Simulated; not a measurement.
## wurtzite ZnO: the defect S on the O site

Calculation: PBE, PAW (plane waves to 420 eV). The supercell holds 96 host sites (3×2×2 repeats of a cell of 8 atoms), with a 2×2×2 shifted k-point sampling for the final energies. Site at the start: the O site. Charged cells carry a point-charge image correction with potential alignment at far atoms. Dielectric constants: PBE linear response of the host. Host gap at this level: 0.74 eV. Finite-size and sampling errors can reach tenths of an eV here. PBE underestimates the host's gap, which shifts levels and can delocalise carriers. Spin–orbit coupling is left out. Each state is the lowest found from its start.

Formation energies E_f are given with the Fermi level at the valence-band maximum. Chemical conditions: Zn-rich (Δμ(O) = -2.85 eV, Δμ(S) = -1.65 eV, bounded by zinc-blende ZnS; only phases computed here count, gases as isolated molecules at 0 K). Reference phases: O: O2 molecule in a box, S: S8 molecule in a box.

Charges with a result: +1, 0, −1. Others weren't obtained, and one of them could lie lower, also by skipping a charge.

```
charge         moment (μB)  largest move off a lattice site (Å)  image correction with alignment (eV)  E_f, Zn-rich (eV)
------  ------------------  -----------------------------------  ------------------------------------  -----------------
+1*               quenched                                 0.29                                     –                  –
0       not spin-polarised                                 0.29                                     –               0.74
−1*               quenched                                 0.29                                     –                  –
```

* At this level the carrier isn't localised at the defect: at charge +1 holes occupy the valence band; at charge −1 electrons occupy the conduction band. Such a state is shallow or no state of the defect, and this cell gives it no level.

Starting moments that weren't kept: charge +1 began with 1 μB and ended with 0.0; charge −1 began with 1 μB and ended with 0.0.

Flagged in the runs: a host whose relaxation on this sampling wasn't shown to rest, a strain field that reaches the edge of the cell.
